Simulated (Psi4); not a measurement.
Psi4 1.11, unrestricted B3LYP/def2-svp: Cu(Cl)(fmdH)(NH3)2 ([NH3]->[Cu]1(<-[NH3])([Cl])[NH]C=[NH]->1), charge 0, multiplicity 2, 16 atoms. The geometry is a generated start, not checked to be a minimum at this level.

```yaml
task: energy
method: b3lyp
basis: def2-svp
memory: 3 GB
maxiter: 100
keys_of_the_molecule_block: symmetry c1
scf_type: df (default)
guess: auto, which took SAD (default)
scf_initial_accelerator: adiis (default)
e_convergence: 1e-06 (default)
d_convergence: 1e-06 (default)
dft_radial_points: 75 (default)
dft_spherical_points: 302 (default)
basis_functions: 164
grid_points: 340699
```

```xyz
16

Cu     0.4163     0.0083     0.2247
Cl     2.6100     0.2534    -0.2404
C     -1.1528     1.3266     1.4137
N     -1.3062     0.0415     1.2544
N     -0.1021     1.7955     0.8014
H     -1.8404     1.9565     1.9878
H     -2.0894    -0.4141     1.6977
H      0.1698     2.7583     0.9079
N      0.7803    -2.0214     0.2293
H      0.2323    -2.5506    -0.4360
H      0.7183    -2.4395     1.1484
H      1.7529    -1.9719    -0.0663
N     -0.0381     0.2499    -1.9824
H     -0.5234     1.1304    -2.0964
H     -0.5295    -0.4713    -2.4939
H      0.9022     0.3484    -2.3499
```

Charge 0 and multiplicity 2 are set for this test and not shown to be the ground state.

One run each on 2 threads. Values of diis_max_vecs tried: 3, 6, 10 (default), 20.

Question: How does the count of SCF iterations change with diis_max_vecs, and where is it least?

Answer: Fewest SCF iterations, within one of each other: 6 with 17, 10 (default) with 16, 20 with 17. The count rises to 28 at 3. All converge to one solution.

```
diis_max_vecs  SCF iterations            end
-------------  --------------  -------------
3                          28  same solution
6                          17  same solution
10 (default)               16  same solution
20                         17  same solution
```
